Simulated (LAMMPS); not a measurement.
Symmetric tilt boundaries about [001] in Al (fcc) at 0 K, each the lowest of many starting structures.

Level of theory: classical force field (static), pair style eam/fs, file Al_mm.eam.fs, run in LAMMPS.

| rotation (°) | energy | Σ | excess volume | plane |
|---|---|---|---|---|
| 58.1 | 0.521 J/m² | 53 | 0.43 Å | (950) |
| 59.5 | 0.513 J/m² | 65 | 0.42 Å | (740) |
| 61.9 | 0.488 J/m² | 17 | 0.40 Å | (530) |
| 63.2 | 0.489 J/m² | 233 | 0.40 Å | (13 8 0) |
| 64.9 | 0.480 J/m² | 85 | 0.39 Å | (11 7 0) |
| 67.4 | 0.455 J/m² | 13 | 0.38 Å | (320) |
| 71.1 | 0.433 J/m² | 37 | 0.36 Å | (750) |
| 73.7 | 0.406 J/m² | 25 | 0.34 Å | (430) |
| 77.3 | 0.367 J/m² | 41 | 0.31 Å | (540) |
| 79.6 | 0.334 J/m² | 61 | 0.28 Å | (650) |
| 84.5 | 0.229 J/m² | 221 | 0.20 Å | (11 10 0) |
